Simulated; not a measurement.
Starting structure for the (210) surface of NiAl in its 1x1 cell (cut with top plane Ni, bottom plane Al), outermost plane spacing 0.65 Å in the ideal cut.

```xyz
18
Lattice="2.8924 0.0000 0.0000 0.0000 6.4676 0.0000 0.0000 0.0000 27.0000" Properties=species:S:1:pos:R:3 pbc="T T T"
Al     1.4462     1.9403     8.0025
Ni     0.0000     3.8806     8.6493
Al     1.4462     5.8208     9.2961
Ni     0.0000     1.2935     9.9428
Al     1.4462     3.2338    10.5896
Ni     0.0000     5.1741    11.2363
Al     1.4462     0.6468    11.8831
Ni     0.0000     2.5870    12.5299
Al     1.4462     4.5273    13.1766
Ni     0.0000     0.0000    13.8234
Al     1.4462     1.9403    14.4701
Ni     0.0000     3.8806    15.1169
Al     1.4462     5.8208    15.7637
Ni     0.0000     1.2935    16.4104
Al     1.4462     3.2338    17.0572
Ni     0.0000     5.1741    17.7039
Al     1.4462     0.6468    18.3507
Ni     0.0000     2.5870    18.9975
```

All values below come from PBE (plane waves to 420 eV, PAW).

Slab: 18 atoms, Al9Ni9, 11.0 Å thick at the start; k 13x6x1, smearing 0.1 eV, dipole-corrected; all atoms relaxed; start symmetry kept, larger cells not searched; no spin (magnetic order not tried), no spin-orbit, no U.

### Question
Which atoms move most when this structure relaxes, how far, and what energy is gained?

### Answer
the energy falls by 0.23 eV. Moves over a fifth of the largest (Å, atoms counted from 1):

```json
[
 {"atom": "Ni18", "Δx": "0.00", "Δy": "-0.02", "Δz": "-0.16"},
 {"atom": "Al1", "Δx": "0.00", "Δy": "0.13", "Δz": "0.07"},
 {"atom": "Ni2", "Δx": "0.00", "Δy": "-0.03", "Δz": "0.13"},
 {"atom": "Al3", "Δx": "0.00", "Δy": "-0.04", "Δz": "-0.10"},
 {"atom": "Ni4", "Δx": "0.00", "Δy": "-0.08", "Δz": "-0.06"},
 {"atom": "Al17", "Δx": "0.00", "Δy": "0.00", "Δz": "0.07"},
 {"atom": "Al5", "Δx": "0.00", "Δy": "-0.02", "Δz": "0.05"},
 {"atom": "Ni8", "Δx": "0.00", "Δy": "0.00", "Δz": "0.04"},
 {"atom": "Ni14", "Δx": "0.00", "Δy": "-0.01", "Δz": "-0.04"},
 {"atom": "Al15", "Δx": "0.00", "Δy": "0.04", "Δz": "0.02"},
 {"atom": "Ni16", "Δx": "0.00", "Δy": "0.04", "Δz": "-0.02"}
]
```

Path of the relaxation:

```tsv
step	E − E_final (eV)	largest force component (eV/Å)
1	0.230	0.892
2	0.078	0.476
3	0.003	0.081
4	0.000	0.027
5	0.000	0.010
```
